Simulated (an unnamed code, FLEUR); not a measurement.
An unnamed-code input for a self-consistent single point of Li (R-3m, 3 atoms in the cell) (DFT, PBEsol, plane waves, PAW files made with PBE):

Unnamed-code input:
```yaml
crystal:
  lattice:
    - [1.509010, 0.871227, 7.309584]
    - [-1.509010, 0.871227, 7.309584]
    - [0.000000, -1.742455, 7.309584]
  atoms:
    - { symbol: Li, position: [0.777030, 0.777030, 0.777030] }
    - { symbol: Li, position: [0.222970, 0.222970, 0.222970] }
    - { symbol: Li, position: [0.000000, 0.000000, 0.000000] }
kpoints:
  mp_grid: { grid: [10, 10, 10] }
hamiltonian:
  xc: pbesol
  pseudopotentials: { paw: { folder: ./paw }, kind: paw }
scf:
  occupations: { method: gaussian, width: 0.2 }
output:
  forces: true
  eigenvalues: true
  stress: true
```

Write the same calculation as an input for FLEUR.

One input that does it, except for the stress, which it doesn't compute (others would too):

Input of the input generator:

```
Li crystal
&input film=f /
1.5090100031 0.8712270463 7.3095840340
-1.5090100031 0.8712270463 7.3095840340
0.0000000000 -1.7424549483 7.3095839320
1.8897261246
1.0 1.0 1.0

3
3 0.7770300000 0.7770300000 0.7770300000
3 0.2229700000 0.2229700000 0.2229700000
3 0.0000000000 0.0000000000 0.0000000000

&comp jspins=1 /
&exco xctyp='PBEs' /
&kpt div1=10 div2=10 div3=10 gamma=t /
&end /
```

```xml
<?xml version="1.0" encoding="UTF-8" standalone="no"?>
<fleurInput fleurInputVersion="0.39">
   <comment>
      Li crystal                                                                                          
   </comment>
   <calculationSetup>
      <cutoffs Kmax="4.5" Gmax="22.5" GmaxXC="22.5" numbands="0"/>
      <scfLoop itmax="60" minDistance="0.00001" maxIterBroyd="15" imix="Anderson" alpha="0.05" precondParam="0.0" spinf="2.0"/>
      <coreElectrons ctail="T" frcor="F" kcrel="0" coretail_lmax="0"/>
      <xcFunctional name="PBEs" relativisticCorrections="F"/>
      <magnetism jspins="1"/>
      <soc l_soc="F" theta="0.0" phi="0.0" spav="F"/>
      <expertModes spex="0" secvar="F"/>
      <geometryOptimization l_f="T" forcealpha="1.0" forcemix="BFGS" epsdisp="0.00001" epsforce="0.00001"/>
      <ldaU l_linMix="F" mixParam="0.05" spinf="1.0"/>
   </calculationSetup>
   <cell>
      <bzIntegration valenceElectrons="9.0" mode="gauss" fermiSmearingEnergy="0.00734986">
         <kPointListSelection listName="default-1"/>
         <!-- k-points included here -->
         <xi:include xmlns:xi="http://www.w3.org/2001/XInclude" href="kpts.xml"> </xi:include>
      </bzIntegration>
      <!-- symmetry operations included here -->
      <xi:include xmlns:xi="http://www.w3.org/2001/XInclude" href="sym.xml"> </xi:include>
      <bulkLattice scale="1.0">
         <bravaisMatrix>
            <row-1>    2.8516156251407967     1.6463805098512037    13.8131119090088550</row-1>
            <row-2>   -2.8516156251407967     1.6463805098512037    13.8131119090088550</row-2>
            <row-3>    0.0000000000000000    -3.2927626367410521    13.8131117162567882</row-3>
         </bravaisMatrix>
      </bulkLattice>
   </cell>
   <atomSpecies>
      <species name="Lithium (Li)" element="Li" atomicNumber="3">
         <mtSphere radius="2.61" gridPoints="863" logIncrement="0.012"/>
         <atomicCutoffs lmax="10" lnonsphr="8"/>
         <electronConfig flipSpins="F">
            <coreConfig></coreConfig>
            <valenceConfig>(1s1/2) (2s1/2)</valenceConfig>
            <stateOccupation state="(2s1/2)" spinUp="0.5" spinDown="0.5"/>
         </electronConfig>
         <energyParameters s="2" p="2" d="3" f="4"/>
         <lo type="SCLO" l="0" n="1" eDeriv="0"/>
         <lo type="SCLO" l="1" n="2" eDeriv="2"/>
         <lo type="SCLO" l="2" n="3" eDeriv="2"/>
      </species>
   </atomSpecies>
   <atomGroups>
      <atomGroup species="Lithium (Li)">
         <relPos label="                   1">-.2229700000 -.2229700000 -.2229700000</relPos>
         <relPos label="                   2">.2229700000 .2229700000 .2229700000</relPos>
         <force calculate="T" relaxXYZ="TTT"/>
      </atomGroup>
      <atomGroup species="Lithium (Li)">
         <relPos label="                   3">.0000000000 .0000000000 .0000000000</relPos>
         <force calculate="T" relaxXYZ="TTT"/>
      </atomGroup>
   </atomGroups>
   <output dos="F" band="F" slice="F">
      <checks vchk="F" cdinf="F"/>
      <bandDOS minEnergy="-.5*Htr" maxEnergy="0.5*Htr" sigma="0.015" storeEVData="T"/>
      <vacuumDOS vacdos="F" integ="F" star="F" nstars="0" locx1="0.0" locy1="0.0" locx2="0.0" locy2="0.0" nstm="0" tworkf="0.0"/>
      <unfoldingBand unfoldBand="F" supercellX="1" supercellY="1" supercellZ="1"/>
      <plotting iplot="0" polar="F">
         <plot TwoD="T" vec1="  1.0  0.0  0.0" vec2="  0.0  1.0  0.0" vec3="  0.0  0.0  1.0" zero="  0.0  0.0  0.0" file="plot"/>
      </plotting>
      <chargeDensitySlicing numkpt="0" minEigenval="0.0" maxEigenval="0.0" nnne="0" pallst="F"/>
      <specialOutput eonly="F"/>
      <magneticCircularDichroism mcd="F" energyLo="-10.0" energyUp="0.0"/>
   </output>
  <!-- We include the file relax.xml here to enable relaxations (see documentation) -->
  <xi:include xmlns:xi="http://www.w3.org/2001/XInclude" href="relax.xml"> <xi:fallback/> </xi:include>
</fleurInput>
```

Basis, cutoffs, solver keys and any potentials are the target program's own. This input uses DFT, PBEsol, all-electron FLAPW (FLEUR), scalar-relativistic valence.

The starting cell comes from a database of computed structures (which also holds hypothetical and non-ambient phases and stackings), without a prior relaxation at this level. Its lattice was rescaled by a random factor within 2.5 % of one.
